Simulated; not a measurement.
Here is the system:

```
CELL_PARAMETERS angstrom
      0.05275     3.22264     3.22264
      3.22264     0.05275     3.22264
      3.22264     3.22264     0.05275
ATOMIC_POSITIONS crystal
  Mg 0.75056 0.75056 0.75056
  Mg 0.24944 0.24944 0.24944
  Ge 0.00000 0.00000 0.00000
```

Computed with PBEsol with spin-orbit coupling, rigid bands (plane waves, PAW). Condition of this run: uniaxial stress along [111] of -2 GPa (compression positive) (the target of the relaxation). How the cell was made: cell and atoms relaxed with PBEsol, then loaded as said.

**Question.** Is this a good metal at this level?

**Answer.** No. No gap shows, but r2SCAN opens one on the same cell, so the missing gap may be the functional's error (that test had no spin-orbit coupling). N(E_F) = 0.056 states/eV a cell at 300 K and the Drude plasma energy along the best axis is 0.36 eV, several times under that of a simple or noble metal.
